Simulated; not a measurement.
## Ag: Ag → Ni

The reference is Ag in the hcp (Mg type) structure (space group P6_3/mmc, No. 194; a = 2.903 Å, c = 4.750 Å).

The change: full substitution Ag → Ni, then cell and atoms are relaxed.

Computed with DFT with r2SCAN, PAW potentials and a 500 eV plane-wave cutoff, no spin-orbit coupling, earlier PAW set. Γ-centred 22×22×12 mesh, Fermi–Dirac width 0.05 eV, for the changed cell.

```tsv
quantity	base	changed	shift
density	10.33 g/cm³	9.23 g/cm³	-1.10 g/cm³
lattice parameter a	2.903 Å	2.447 Å	-0.456 Å
space group	P6_3/mmc (No. 194)	P6_3/mmc (No. 194)	–
band gap	zero	zero	–
magnetic state	not spin-polarised	ferromagnetic	–
```

Final structure:

```xyz
2
Lattice="2.4468 0.0000 0.0000 -1.2234 2.1190 0.0000 0.0000 0.0000 4.0730" Properties=species:S:1:pos:R:3 pbc="T T T"
Ni     0.0000     1.4127     1.0183
Ni     1.2234     0.7063     3.0548
```

Other magnetic orders, which the real material may have, were not ruled out. Stability against distortions was not tested. This is not the structure that Ni has at room temperature and ambient pressure. This is not the structure that Ag has at room temperature and ambient pressure.
